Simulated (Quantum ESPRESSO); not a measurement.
**A series of runs on ZnS (P6_3mc, 20 atoms in the cell)**

ZnS has the hexagonal space group P6₃mc (No. 186), Pearson symbol hP20. Conventional cell: a = b = 3.8073 Å, c = 31.1424 Å, α = β = 90.00°, γ = 120.00°. Zn1 on 2b is coordinated by 4 S at 2.332 Å (tetrahedral). Zn2 on 2a sees 4 S at 2.333 Å (tetrahedral). Zn3 on 2b is surrounded by 4 S at 2.333–2.339 Å (tetrahedral). Zn4 on 2b is coordinated by 4 S at 2.333 Å (tetrahedral). Zn5 on 2a has 4 S at 2.332 Å (tetrahedral). S1 on 2b has 4 Zn at 2.333 Å (tetrahedral). S2 on 2a is surrounded by 4 Zn at 2.333 Å (tetrahedral). S3 on 2b has 4 Zn at 2.332 Å (tetrahedral). 2 further independent sites are not listed. (Neighbours: up to the widest gap in distance over summed covalent radii, below 1.35, at either atom; cation-cation and far metal-metal contacts left out.)

Base run A: PBE, PSlibrary ultrasoft (PBE) pseudopotentials run with Quantum ESPRESSO 7.5, self-consistent single point.

Its settings: ecutwfc = 50 Ry; ecutrho = 300 Ry; occupations = fixed; potentials = {Zn: Zn.pbe-dn-rrkjus_psl.1.0.0.UPF, S: S.pbe-n-rrkjus_psl.1.0.0.UPF}; K_POINTS = automatic 5 5 1 0 0 0; nbnd = 94; conv_thr = 1e-10 Ry.

The starting cell comes from a database of computed structures (which also holds hypothetical and non-ambient phases and stackings), without a prior relaxation at this level.

ΔF is the free energy per atom less that of run A. 

```
run               K_POINTS  ΔF (meV/atom)  pressure (GPa)  largest force (eV/Å)  gap on the mesh (eV)  k-points
---  ---------------------  -------------  --------------  --------------------  --------------------  --------
A    automatic 5 5 1 0 0 0           0.00            1.55                 0.021                 2.152         5
B    automatic 2 2 1 0 0 0          303.5            4.52                 0.271                 2.091         2
C    automatic 2 2 1 1 1 1          -87.1            0.73                 0.082                 4.135         2
D    automatic 3 3 1 0 0 0           51.8            2.18                 0.068                 2.137         3
E    automatic 3 3 1 1 1 1          -20.0            1.30                 0.030                 3.599         4
F    automatic 4 4 1 0 0 0            8.9            1.67                 0.031                 2.149         4
G    automatic 4 4 1 1 1 1           -6.8            1.45                 0.020                 3.218         6
H    automatic 5 5 1 1 1 1           -3.8            1.49                 0.016                 2.975         9
I    automatic 5 5 1 0 0 1          -0.02            1.55                 0.021                 2.380         5
```

Run H against A: The free energy goes down by 3.8 meV/atom, the pressure hardly changes (1.55 to 1.49 GPa), the largest force goes from 0.021 to 0.016 eV/Å and the gap on the mesh goes from 2.152 to 2.975 eV.

Run I against A: The free energy stays essentially unchanged (within 1 meV/atom), the pressure stays at 1.55 GPa, the largest force stays at 0.021 eV/Å and the gap on the mesh goes from 2.152 to 2.380 eV.
